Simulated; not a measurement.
**Ti2AlN: element substitutions**

Consider Ti$_{2}$AlN (space group P6_3/mmc, No. 194; a cell from a computed database, its experimental status unchecked).

```
Ti2AlN
1.0
    2.96412     0.00000     0.00000
   -1.48206     2.56700     0.00000
    0.00000     0.00000    13.53408
Ti Al N
4 2 2
Direct
  0.33333   0.66667   0.08498
  0.66667   0.33333   0.91502
  0.66667   0.33333   0.58498
  0.33333   0.66667   0.41502
  0.33333   0.66667   0.75000
  0.66667   0.33333   0.25000
  0.00000   0.00000   0.00000
  0.00000   0.00000   0.50000
```

Each row replaces one element on all its sites; cell and atoms are relaxed.

The values are results of PBEsol, scalar-relativistic without spin-orbit coupling, not measurements.

```
change   c/a ratio  volume per atom
-------  ---------  ---------------
base         4.566         12.87 Å³
N → C        4.490         13.62 Å³
Al → Sb      3.925         14.15 Å³
Al → B       3.772         10.48 Å³
```

Whether these cells are dynamically stable was not tested. As relaxed here, Ti2SbN and Ti2BN are hypothetical phases, not in the database extracts checked. For Ti2AlC in this form, whether it has been made was not checked. The final runs are not spin-polarised. Ti2BN changed shape or symmetry markedly on relaxing and may have left the parent's structure type.
